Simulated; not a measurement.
## Worked sum: formation energy of AlZnInO4 (R3m) from the elements

This concerns the formation energy of AlZnInO4 (R3m) from the elements. Reaction: Zn (hcp) + In (I4/mmm) + Al (fcc) + 2 O2 (gas) → AlZnInO4 (R3m). A negative value means that the right-hand side lies lower. The value is per atom of the solid.

AlZnInO4 (R3m), 7 atoms in the cell; this is a structure built by hand that this text hasn't matched to a measured one. Conventional cell: a = 3.2701 Å, b = 3.2701 Å, c = 25.7893 Å, α = 90.00°, β = 90.00°, γ = 120.00°.

The program with PAW potentials; structures come from PBE+D3(BJ) relaxations, nuclei static, no net charge. The program runs with its default PAW set. Spin-orbit coupling is left out.

Total energies of the cells in eV, at zero smearing width. They compare only within one column; the weights balance every element.

```
cell            atoms  weight    PBE+D3(BJ)
--------------  -----  ------  ------------
AlZnInO4 (R3m)      7      +2  -11729.80454
Zn (hcp)            2      −1   -6638.89362
In (I4/mmm)         1      −2   -5598.17602
Al (fcc)            1      −2    -537.84798
O2 (gas)            2      −4   -1129.94420
```

PBE+D3(BJ): 2 × (-11729.80454) − (-6638.89362) − 2 × (-5598.17602) − 2 × (-537.84798) − 4 × (-1129.94420) = -28.891 eV; dividing by 14 atoms gives -2.06 eV/atom.

What follows from the PBE+D3(BJ) value: A formula unit of AlZnInO4 has 7 atoms, so it forms with -2.0636 × 7 = -14.445 eV, or -1393.7 kJ/mol at 96.485 kJ/mol per eV.
